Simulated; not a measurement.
Take HfB2 (space group P6/mmm, No. 191; a = 3.146 Å, c = 3.486 Å; relaxed with 0.1 eV smearing) as the base. Axes: x lies along a and z along c of the hexagonal cell.

Level of theory: PBE (plane waves to 420 eV, PAW, spin-orbit coupling left out).

For the base:

| Quantity | Value |
|---|---|
| Shortest interatomic distance | 1.816 Å |

It is then changed as follows: a pure shear with ε_xz = ε_zx = 0.0029; the atoms relax in the strained cell.

Question: Predict the new stress, energy relative to the base and shortest interatomic distance.

Answer: The stress (xx, yy, zz, yz, xz, xy; compression positive) amounts to (0.0, 0.0, 0.0, 0.0, -1.5, 0.0) GPa; the energy stays essentially unchanged; the shortest interatomic distance stays 1.816 Å.

No phonon test of stability was made. The final runs are not spin-polarised.

The program is an electronic-structure code.
